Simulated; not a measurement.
## A computed series for Zn2SnO4: pressure series

The parent structure is Zn2SnO4 in the spinel structure (space group Fd-3m, No. 227; a hypothetical normal spinel, with Sn on the tetrahedral and Zn on the octahedral sites; real Zn2SnO4 is an inverse spinel, with Zn on the tetrahedral sites and Zn and Sn sharing the octahedral ones).

```
Zn2SnO4
1.0
    0.00000     4.31837     4.31837
    4.31837     0.00000     4.31837
    4.31837     4.31837     0.00000
Zn Sn O
4 2 8
Direct
  0.62500   0.62500   0.62500
  0.12500   0.62500   0.62500
  0.62500   0.12500   0.62500
  0.62500   0.62500   0.12500
  0.25000   0.25000   0.25000
  0.00000   0.00000   0.00000
  0.86750   0.86750   0.86750
  0.39750   0.86750   0.86750
  0.86750   0.39750   0.86750
  0.86750   0.86750   0.39750
  0.38250   0.38250   0.38250
  0.85250   0.38250   0.38250
  0.38250   0.85250   0.38250
  0.38250   0.38250   0.85250
```

Cell and atoms are relaxed at each pressure.

Computed with PBEsol (PAW; 420 eV plane waves; spin-orbit coupling left out).

```csv
variant,shortest interatomic distance,band gap
base,1.982 Å,0.44 eV
pressure −2 GPa,1.988 Å,0.41 eV
pressure −1 GPa,1.985 Å,0.43 eV
pressure 0.3 GPa,1.981 Å,0.45 eV
pressure 0.7 GPa,1.980 Å,0.46 eV
pressure 1.5 GPa,1.978 Å,0.47 eV
pressure 3 GPa,1.973 Å,0.49 eV
pressure 5 GPa,1.968 Å,0.52 eV
pressure 7.5 GPa,1.961 Å,0.55 eV
pressure 10 GPa,1.955 Å,0.59 eV
```

Load acts through the strain it causes; cell and atoms are relaxed under it. Stability against distortions was not tested. No other phases were tried under pressure.
